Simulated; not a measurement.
Consider black phosphorus, P (space group Cmce, No. 64; a = 3.323 Å, b = 10.186 Å, c = 4.158 Å; layered, stacked along the Cartesian y axis; relaxed with 0.1 eV smearing). Axes: x, y, z lie along a, b, c of the conventional cell.

Method: Kohn–Sham DFT with the PBE-D3(BJ) functional, run with PAW and 420 eV plane waves, spin-orbit coupling left out, earlier PAW set.

Strains are applied to the cell and any free atomic positions relax.

One change was made to it. Results:

The energy goes up by 15 meV/atom; the band gap stays zero.

Problem. Name the change that was made.
A) isotropic strain +0.89 %
B) uniaxial strain ε_zz = +0.92 %
C) isotropic strain −2.52 %
D) isotropic strain −1.34 %
E) uniaxial strain ε_zz = +2.23 %

Solution. C, isotropic strain −2.52 %. For comparison, the energy relative to the base in the other runs: isotropic strain +0.89 % gives +1.7 meV/atom; uniaxial strain ε_zz = +0.92 % gives +0.2 meV/atom; isotropic strain −1.34 % gives +4.1 meV/atom; uniaxial strain ε_zz = +2.23 % gives +1.1 meV/atom.

Whether these cells are dynamically stable was not tested. The zero gap belongs to this level of theory: real black phosphorus is a semiconductor with a small gap.
